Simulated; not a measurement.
## Fe2B: alloy series

Start from Fe2B (space group I4/mcm, No. 140; ferromagnetic).

Fe2B is taken in the tetragonal space group I4/mcm (No. 140), Pearson symbol tI12. Cell: a = b = 4.983 Å, c = 4.156 Å, α = β = γ = 90.00°. Fe on 8h is coordinated by 4 B at 2.130 Å and 3 Fe at 2.332–2.396 Å and 8 Fe at 2.630–2.652 Å. B on 4a is coordinated by 2 B at 2.078 Å and 8 Fe at 2.130 Å. (Neighbours: up to the widest gap in distance over summed covalent radii, below 1.35, at either atom; cation-cation and far metal-metal contacts left out.)
(The calculation used a cell of 6 atoms; values per cell refer to that cell.)

The other end (x = 1) is Fe$_{2}$C (space group I4/mcm, No. 140; ferromagnetic; a hypothetical phase, not in the database extracts checked): 8.39 Å³/atom, gap zero; this end may not be an ambient phase.

C replaces a fraction x of B; each row is one arrangement (x, atoms in the cell, starting space group or random), fully relaxed.

Level of theory: plane-wave PAW DFT at the PBEsol level (unnamed code 420 eV), no spin-orbit coupling.

Notes on the quantities. mixing energy: to 0.01 eV only: unlike meshes or grids; against an end that may be hypothetical.

| case | mixing energy | largest site moment | volume per atom |
|---|---|---|---|
| base | – | 1.64 μB | 8.60 Å³ |
| x(C) = 0.5, 12 atoms, P4/nbm | 0.00 eV/atom | 1.63 μB | 8.45 Å³ |
| x(C) = 0.75, 12 atoms, C222 | +0.01 eV/atom | 1.64 μB | 8.43 Å³ |
| x(C) = 0.75, 12 atoms, P422 | +0.01 eV/atom | 1.61 μB | 8.43 Å³ |

Other magnetic orders, which the real material may have, were not ruled out. Each cell is one ordered arrangement of few atoms, which overstates ordering effects compared with a random alloy. Whether these cells are dynamically stable was not tested.
